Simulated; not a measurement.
A computed series for BaF2: response to strain

Consider BaF2 (space group P6_3/mmc, No. 194; a = 4.3577 Å, c = 5.9960 Å; a cell from a computed database, its experimental status unchecked). Axes: x lies along a and z along c of the hexagonal cell.

Strains are applied to the cell and any free atomic positions relax.

Levels (PAW): PBEsol (420 eV, scalar-relativistic without spin-orbit coupling); r2SCAN (500 eV, spin-orbit coupling left out); HSE06 (420 eV, without spin-orbit coupling).

Band gaps by level, all at the geometries relaxed with PBEsol:

```tsv
case	PBEsol	r2SCAN	HSE06
base	5.98 eV	6.78 eV	8.12 eV
isotropic strain +2.92 %	5.75 eV	6.55 eV	7.89 eV
uniaxial strain ε_yy = +2.82 %	5.84 eV	6.62 eV	7.96 eV
strain tensor (xx, yy, zz, yz, xz, xy) = (−0.36, −0.23, +0.20, +0.39, +1.24, +0.69) %	6.04 eV	6.83 eV	8.18 eV
```

Single points use the geometry relaxed with PBEsol. HSE06 gaps are upper bounds (no full band path). Whether these cells are dynamically stable was not tested.
